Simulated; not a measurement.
# A self-consistent single point of CaB6 (P4mm, 7 atoms in the cell) with the unnamed code

Method of the run: PBE (plane waves, PAW; the unnamed code).

The input file:

Unnamed-code input:
```yaml
# CaB6
crystal:
  lattice:
    - [4.17075000, 0.00000000, 0.00000000]
    - [0.00000000, 4.17075000, 0.00000000]
    - [0.00000000, 0.00000000, 4.17075000]
  atoms:
    - { symbol: Ca, position: [0.00000000, 0.00000000, 0.01198800] }
    - { symbol: B, position: [0.79800000, 0.50000000, 0.50000000] }
    - { symbol: B, position: [0.50000000, 0.20200000, 0.50000000] }
    - { symbol: B, position: [0.50000000, 0.79800000, 0.50000000] }
    - { symbol: B, position: [0.20200000, 0.50000000, 0.50000000] }
    - { symbol: B, position: [0.50000000, 0.50000000, 0.79800000] }
    - { symbol: B, position: [0.50000000, 0.50000000, 0.20200000] }
basis:
  ecutwfc: 30.9 Ry
kpoints:
  mp_grid:
    grid: [6, 6, 6]
hamiltonian:
  xc: pbe
  pseudopotentials:
    kind: paw
scf:
  occupations:
    method: fermi_dirac
    width: 0.0037 Ry
output:
  forces: true
  eigenvalues: true
  stress: true
```

Output (repeated stretches shortened):

```
WARN dft: RAYON_NUM_THREADS=1 ignored (pool sized by the plan → 1); use --threads N
Pseudopotentials: kind: paw
Pseudopotential: Ca, paw, valence charge 10
Pseudopotential: B, paw, valence charge 3
Crystal: 7 atoms, lattice volume = 72.551 Å³
Basis set: ecut = 420.4159175005146 eV, 1365 PW (Γ), exchange–correlation on 60×60×60 points (8 copies of the dense FFT grid, shifted against one another)
Bands: 21, of which v1, the nominal top of the filled ones, is band 14 counted from 1 (13 counted from 0)
Symmetry: 8 space group operations
Space group: P4mm (ITA 99), of the structure as read, at distance tolerance 4.2e-5 Å
k-points: 40 of 216 (time reversal used)
Initial density: superposition of atomic densities (neutral atoms: chi_scale 0, normalization atom), corrected by the library's trained network
Initial wavefunctions: pseudopotential atomic-orbital guess
Eigensolver: davidson
Functional: x = pbe(κ = 0.804, μ = 0.2195149727645171), c = pbe(β = 0.06672455060314922)
SCF iter   1: F=—  HF=-2755.200067 eV  |F-HF|=—  |Δ(HF+E_count)|=         —  Δρ=1.35e-3  dr2=5.63e-4  ethr=1.77e-3  ⟨swp⟩=7.6  Hψ=5358  notcnv=0  defer=2
all-band conjugate gradients solve this SCF's bands
preconditioner: auto → Kerker (q_TF=auto, 2.328 Å⁻¹)
SCF iter   2: F=—  HF=-2755.201167 eV  |F-HF|=—  |Δ(HF+E_count)|=   1.10e-3  Δρ=7.76e-4  dr2=2.13e-4  ethr=2.01e-6  ⟨swp⟩=2.4  Hψ=1751  notcnv=0  defer=14
SCF iter   3: F=—  HF=-2755.201489 eV  |F-HF|=—  |Δ(HF+E_count)|=   3.21e-4  Δρ=1.16e-4  dr2=1.83e-5  ethr=7.60e-7  ⟨swp⟩=2.8  Hψ=1386  notcnv=0  defer=14
SCF iter   4: F=—  HF=-2755.201504 eV  |F-HF|=—  |Δ(HF+E_count)|=   1.54e-5  Δρ=4.77e-5  dr2=2.46e-6  ethr=6.54e-8  ⟨swp⟩=2.5  Hψ=1096  notcnv=0  defer=14
iter 5 did not close the SCF: its close was put off for the readings that it lacked (scf_convergence_deferred on its scf_iter line)
SCF iter   5: F=-2755.201505 eV  HF=-2755.201505 eV  |F-HF|=1.38e-8  |Δ(HF+E_count)|=   1.45e-6  Δρ=9.53e-6  dr2=7.40e-8  ethr=8.80e-9  ⟨swp⟩=2.0  Hψ=1112  notcnv=0  defer=14
SCF iter   6: F=-2755.201506 eV  HF=-2755.201506 eV  |F-HF|=6.57e-10  |Δ(HF+E_count)|=   3.11e-8  Δρ=2.72e-6  dr2=4.80e-9  ethr=2.64e-10  ⟨swp⟩=6.8  Hψ=4221  notcnv=0
SCF 1 converged in 6 iterations: F = -2755.201506 eV  dr2 = 4.80e-9
SCF converged after 6 iterations
Free energy (F): -2755.201506 eV
Harris-Foulkes:  -2755.201506 eV  (|F-HF|=6.57e-10)
Internal energy: -2755.198706 eV  (E = F + TS)
E sigma→0 (E₀):  -2755.200106 eV
Entropy (-TS):   -0.002799 eV (-0.400 meV/atom)
Fermi energy:    8.202129 eV
--- Per-component energies (eV) ---
  E_band       = -96.740284
  E_kinetic    = 575.291499
  E_local      = -872.489503  (includes V_loc(G=0)·N_el)
  E_nonlocal   = 131.901233
  E_hartree    = 275.803178
  E_xc         = -332.064012
  E_vxc        = -402.531383  (∫ρ·V_xc dr)
  E_paw        = -1329.965336  (= ΣΔE_a)
  E_vpaw       = -80.517446  (= ΣTr[D̂ρ^β])
  E_aug_tail   = -0.000021  (compensation charges beyond the density's cutoff)
  E_ewald      = -1203.675745
  E_smearing   = -0.002799  (= −TS)
  E_closure    = 0.000000  (closes the sum)
  Σ components = -2755.201506   (vs F -2755.201506, Δ=0.00e0)
--- Forces (eV/Å), atoms counted from 1 ---
  atom   1  Ca     0.00000000     0.00000000    -0.05896630
  atom   2  B     -0.00815867     0.00000000     0.01907724
  atom   3  B      0.00000000     0.00815867     0.01907724
  atom   4  B      0.00000000    -0.00815867     0.01907724
  atom   5  B      0.00815867     0.00000000     0.01907724
  atom   6  B      0.00000000     0.00000000    -0.01229665
  atom   7  B     -0.00000000     0.00000000    -0.00506012
  max |Σ_I F_I| component: 1.41e-5 eV/Å
--- Stress (GPa, compression-positive) ---
       -2.446772       0.000000       0.000000
        0.000000      -2.446772       0.000000
        0.000000       0.000000      -2.419647
  P = ⅓ Tr σ = -2.4377 GPa (-24.377 kbar)
  The stress holds the Pulay correction. Without it, at fixed plane waves, as pw.x and ABINIT print it: P = -2.6754 GPa
--- Band table (eV; the first three rows and the last of 40) ---
  k-point 0: bands = ["-33.0792", "-14.0576", "-14.0570", "-14.0570", "-6.1719", "1.3775", "1.6153", "1.6153", "1.6154", "2.8908", "2.8941", "7.8369", "7.8411", "7.8411", "10.9521", "10.9648", "10.9648", "11.4874", "11.5185", "12.8255", "12.8345"]
  k-point 1: bands = ["-33.0787", "-14.0710", "-14.0555", "-14.0555", "-6.0857", "0.2565", "1.7018", "1.7018", "1.9015", "2.9746", "4.0266", "7.1670", "7.1670", "7.9202", "9.6743", "11.5860", "11.5860", "11.6698", "12.6002", "12.7042", "12.7042"]
  k-point 2: bands = ["-33.0776", "-14.0976", "-14.0524", "-14.0524", "-5.8942", "-0.8004", "1.9002", "1.9002", "2.0466", "3.1617", "5.6344", "6.2159", "6.2159", "8.1063", "8.5504", "11.4880", "11.4880", "11.9435", "12.1493", "12.6881", "13.8265"]
  k-point 39: bands = ["-33.0730", "-14.0911", "-14.0905", "-14.0905", "-5.2866", "-0.2675", "-0.2675", "-0.2663", "3.8672", "3.8682", "3.8682", "7.0787", "7.0787", "7.0801", "12.3391", "12.8196", "12.8227", "12.8816", "12.8966", "12.8966", "13.7691"]
```

The run converged in 6 iterations.

The starting cell has typed, rounded lattice constants, without a prior relaxation at this level. Its lattice was rescaled by up to half a per cent. One atom was moved a little off its site on purpose. The unnamed code's pressure includes its estimate of the finite-basis (Pulay) stress.
